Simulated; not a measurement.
**Ag-slab (2×2) on WS2 (√3×√3), started at antiparallel, no shift (WS2 trigonal-prismatic (1H); layers strained to one cell); the local minimum reached from a spacing of 2.9 Å, and another start can end elsewhere**

The numbers are results of PBE+D3(BJ) (plane waves to 420 eV, PAW), not measurements. No spin–orbit coupling; with elements this heavy it can move edges by tenths of an eV. Its k-point mesh 9×9×1, Fermi–Dirac width 0.05 eV. A dipole correction is on.

- gap between facing atomic planes = 2.72 Å
- step of the vacuum level across the stack (top less bottom) = +0.41 eV
- in-plane strain of Ag-slab against the same thin slab relaxed alone = -4.4 %
- interaction energy of the frozen layers = -56.1 meV/Å²
- interaction energy without the D3 term at this geometry = +4.6 meV/Å²
- work functions of the lower and upper faces = 4.41 and 4.82 eV
- estimate of the barrier from a rigid shift of the sheet's edges = withheld, since binding this strong or this close can mix the sheet's bands with the metal's
- work function of the free Ag-slab face = 4.72 eV
- electron barrier by the Schottky–Mott rule, from the layers frozen as in the stack = 0.97 eV

```
CELL_PARAMETERS angstrom
      5.47217     0.00000     0.00000
     -2.73608     4.73904     0.00000
      0.00000     0.00000    31.08900
ATOMIC_POSITIONS crystal
  S  0.33354 0.00000 0.28910
  S  0.66646 0.66646 0.28910
  S  0.00000 0.33354 0.28910
  W  0.33315 0.33315 0.33983
  W  0.66685 0.00000 0.33983
  W  0.00000 0.66685 0.33983
  S  0.33387 0.99999 0.39068
  S  0.66613 0.66613 0.39068
  S  0.00001 0.33387 0.39068
  Ag 0.00000 0.00000 0.47935
  Ag 0.99993 0.49694 0.47803
  Ag 0.49701 0.00007 0.47803
  Ag 0.50306 0.50299 0.47803
  Ag 0.83337 0.66627 0.55776
  Ag 0.83290 0.16663 0.55776
  Ag 0.33333 0.66667 0.55731
  Ag 0.33373 0.16710 0.55776
  Ag 0.66667 0.83333 0.63633
  Ag 0.66667 0.33333 0.63656
  Ag 0.16667 0.83333 0.63633
  Ag 0.16667 0.33333 0.63633
  Ag 0.00000 0.00000 0.71638
  Ag 0.00000 0.50000 0.71650
  Ag 0.50000 0.00000 0.71650
  Ag 0.50000 0.50000 0.71650
```
